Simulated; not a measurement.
Starting structure for CO on the 1x1 (111) surface of fcc Cu, one in a 2x2 cell, started at the site 'hollow Cu-Cu-Cu over Cu at depth 4.1 Å'.

```xyz
18
Lattice="5.1336 0.0000 0.0000 -2.5668 4.4458 0.0000 0.0000 0.0000 25.5000" Properties=species:S:1:pos:R:3 pbc="T T T"
Cu     0.0000     1.4819     9.6433
Cu    -1.2834     3.7049     9.6433
Cu     2.5668     1.4819     9.6433
Cu     1.2834     3.7049     9.6433
Cu     1.2834     0.7410    11.7147
Cu     0.0000     2.9639    11.7147
Cu     3.8502     0.7410    11.7147
Cu     2.5668     2.9639    11.7147
Cu     0.0000     0.0000    13.7853
Cu    -1.2834     2.2229    13.7853
Cu     2.5668     0.0000    13.7853
Cu     1.2834     2.2229    13.7853
Cu     0.0000     1.4819    15.8567
Cu    -1.2834     3.7049    15.8567
Cu     2.5668     1.4819    15.8567
Cu     1.2834     3.7049    15.8567
C      1.2834     0.7410    17.9767
O      1.2834     0.7410    19.1267
```

Level of theory: PBE (plane waves to 420 eV, PAW).

Set-up: 18 atoms, 6.2 Å thick at the start under the adsorbate (thin: gaps and levels are the slab's own); mesh 6x6x1; 0.1 eV smearing; dipole correction on; 8 atoms held, the rest relaxed; symmetry of the start imposed; no spin, no spin-orbit, no U, no dispersion correction. Held atoms (counted from 1): 1, 2, 3, 4, 5, 6, 7, 8.

### Question
Which atoms move most when this structure relaxes, how far, and what energy is gained?

### Answer
the energy falls by 0.66 eV. At the end it is bonded to 3 Cu. In PBE it is, or lies within 0.03 eV of, the lowest of the starts that converged. Moves over a fifth of the largest (Å, atoms counted from 1):

```json
[
 {"atom": "C17", "Δx": "0.00", "Δy": "0.00", "Δz": "-0.64"},
 {"atom": "O18", "Δx": "0.00", "Δy": "0.00", "Δz": "-0.62"}
]
```

Path of the relaxation:

| step | E − E_final (eV) | largest force component (eV/Å) |
|---|---|---|
| 1 | 0.657 | 0.398 |
| 2 | 0.469 | 1.479 |
| 3 | 0.282 | 1.732 |
| 4 | 0.164 | 1.509 |
| 5 | 0.014 | 0.750 |
| 6 | 0.001 | 0.171 |
| 7 | 0.000 | 0.013 |
| 8 | 0.000 | 0.013 |
